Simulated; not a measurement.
Base system: K in the bcc (W type) structure (space group Im-3m, No. 229; a = 5.344 Å).

The other end (x = 1) is Li in the bcc (W type) structure (space group Im-3m, No. 229): 21.03 Å³/atom, gap zero.

All numbers come from r2SCAN, scalar-relativistic without spin-orbit coupling.

For the base:

| Quantity | Value |
|---|---|
| Volume per atom | 76.31 Å³ |

Perturbation: Li replaces 66.7 % of the K, ordered in a cell of 3 atoms (starting symmetry I4/mmm) and fully relaxed.

Tabulated Pauling electronegativity and covalent radius: K 0.82, 2.03 Å; Li 0.98, 1.28 Å.

Starting cell:

```
CELL_PARAMETERS angstrom
      0.00000    -4.28922     0.00000
      0.00000     0.00000    -4.28922
      6.43383     2.14461     2.14461
ATOMIC_POSITIONS crystal
  Li 0.00000 0.00000 0.00000
  Li 0.33333 0.33333 0.66667
  K  0.66667 0.66667 0.33333
```

**Question.** Predict the new mixing energy.

**Answer.** The mixing energy comes out as +0.11 eV/atom (to 0.01 eV only: unlike meshes or grids).

**Question.** Estimate the effect on the volume per atom.

**Answer.** The volume per atom falls by 39.327 Å³, from 76.31 Å³ to 36.99 Å³.

These are small ordered cells, not random alloys; other orderings at the same x differ. Whether these cells are dynamically stable was not tested.
